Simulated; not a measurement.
SiC (zinc blende, 3C), cut as [110] wire, round, centred on channel, 0.55 nm across, its surface passivated with hydrogen (C4H8Si3 per period); geometry relaxed with PBE. The relaxation kept the symmetry of its start, so a lower minimum of less symmetry isn't excluded. The period along the axis is held at the bulk value. With PBE the gap on the k-mesh of the run is 4.03 eV. k-points: Γ-centred 1×1×8 mesh; occupations: Fermi-Dirac, 0.020 eV; spin polarisation not allowed. Scalar-relativistic, no spin-orbit coupling.

What gap does the program with HSE06 give on the same geometry and mesh?

5.07 eV, wider by 1.03 eV.
